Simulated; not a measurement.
Unnamed-code run on ZrTi₂ (P6/mmm, 3 atoms in the cell): self-consistent single point.

Computed with LDA (PW92) with spin-orbit coupling, PAW files made with PBE (plane waves; the unnamed code).

```xyz
3
Lattice="4.7244 0.0000 0.0000 -2.3622 4.0915 0.0000 0.0000 0.0000 3.0034" Properties=species:S:1:pos:R:3 pbc="T T T"
Zr     0.0000     0.0000     0.0000
Ti     2.3622     1.3638     1.5017
Ti     0.0000     2.7276     1.5017
```

Reference input (self-consistent single point, DFT, LDA (PW92), plane waves, PAW files made with PBE): basis.ecutwfc = 420 eV; kpoints.mp_grid.grid = 8 8 11; hamiltonian.xc = lda; hamiltonian.pseudopotentials = {kind: paw} (the program's default PAW files); scf.occupations.method = fermi_dirac; scf.occupations.width = 0.1 eV. This run's input differs from it in these lines:

Unnamed-code input:
```diff
@@ -15,3 +15,6 @@
   xc: lda
-  pseudopotentials: { paw: { folder: ./paw }, kind: paw }
+  pseudopotentials: { paw: { folder: ./paw }, kind: paw_fr }
+magnetization:
+  noncollinear: true
+  spin_orbit: true
 scf:
```

The program printed (abridged):

```
SCF iter   1: F=—  HF=-8979.682953 eV  |F-HF|=—  |Δ(HF+E_count)|=         —  Δρ=6.83e-2  dr2=4.14e0  dr2_m=0.00e0 (ungated)  ethr=3.10e-3  |M|=0.00e0 ∫|m|=0.00e0 μB  |m|>n=0.0e0 m-floor=0.0e0 τ_xc=0.0e0  β_m=0.30  ⟨swp⟩=5.2  Hψ=5736  notcnv=0
all-band conjugate gradients solve this SCF's bands
preconditioner: auto → none
   [... lines left out ...]
SCF iter   8: F=—  HF=-8978.934142 eV  |F-HF|=—  |Δ(HF+E_count)|=   1.11e-6  Δρ=7.22e-6  dr2=2.08e-8  dr2_m=0.00e0 (ungated)  ethr=2.78e-10  |M|=0.00e0 ∫|m|=0.00e0 μB  |m|>n=0.0e0 m-floor=0.0e0 τ_xc=0.0e0  β_m=0.78  ⟨swp⟩=3.8  Hψ=6047  notcnv=0
SCF iter   9: F=-8978.934142 eV  HF=-8978.934142 eV  |F-HF|=7.15e-10  |Δ(HF+E_count)|=  7.53e-10  Δρ=9.05e-7  dr2=7.76e-10  dr2_m=0.00e0 (ungated)  ethr=5.79e-11  |M|=0.00e0 ∫|m|=0.00e0 μB  |m|>n=0.0e0 m-floor=0.0e0 τ_xc=0.0e0  ⟨swp⟩=2.0  Hψ=3775  notcnv=0
SCF 1 converged in 9 iterations: F = -8978.934142 eV  dr2 = 7.76e-10
Magnetization: |M| = 0.0000 μB,  M = (+0.0000, +0.0000, +0.0000) μB
Absolute magnetization: 0.0000 μB (∫|m|)
  site 0: m = (+0.0000, +0.0000, +0.0000) μB, |m| = 0.0000 μB  (R = 1.24 Å)
  site 1: m = (+0.0000, +0.0000, +0.0000) μB, |m| = 0.0000 μB  (R = 1.13 Å)
  site 2: m = (+0.0000, +0.0000, +0.0000) μB, |m| = 0.0000 μB  (R = 1.13 Å)
Free energy (F): -8978.934142 eV
Internal energy: -8978.818048 eV  (E = F + TS)
E sigma→0 (E₀):  -8978.876095 eV
Entropy (-TS):   -0.116093 eV (-38.698 meV/atom)
Fermi energy:    13.177876 eV
--- Forces (eV/Å), atoms counted from 1 ---
  atom   1  Zr     0.00000000     0.00000000     0.00000000
   [... zero for the other atoms too ...]
--- Stress (GPa, compression-positive) ---
       -7.796964       0.000000       0.000000
       -0.000000      -7.796964       0.000000
        0.000000       0.000000      -6.670308
  P = ⅓ Tr σ = -7.4214 GPa (-74.214 kbar)
  The stress holds the Pulay correction. Without it, at fixed plane waves, as pw.x and ABINIT print it: P = -7.4425 GPa
```

The run converged in 9 iterations. Against the reference run the pressure stays at -7.42 GPa.

The starting cell comes from a database of computed structures (which also holds hypothetical and non-ambient phases and stackings), without a prior relaxation at this level. With a pressure of about -7 GPa the cell is away from its equilibrium volume at this level. The unnamed code's pressure includes its estimate of the finite-basis (Pulay) stress.
